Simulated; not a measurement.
A junction of AlAs and BeTe (zinc blende or diamond type) with the (110) plane, the lattice of BeTe, plain interfaces has a valence offset of -0.01 eV and a conduction offset of +0.69 eV (BeTe less AlAs; cell of 7/7 layers).

Plane-wave PAW runs of the program at 420 eV without spin–orbit coupling: superlattices relaxed at PBE give the line-up of the potential, and HSE06 the edges of the strained bulks, on coarser meshes and at the points of PBE's edges. Conduction edges are the lowest valleys, and lattices are PBE's, which mostly lie over measured ones. Materials are held in the type named, stable or not, and perovskites are cubic and untilted by symmetry.

The pair is picked from cases where an offset moves by 0.05 eV or more; larger jumps than 0.2 eV per 1 % of strain, or 0.6 eV, are left out as doubtful line-ups.

Question: How do they change on going to the lattice of Ge, all else kept?

Answer: The valence offset moves by +0.09 eV to +0.08 eV, and the conduction offset moves by -0.08 eV to +0.61 eV.
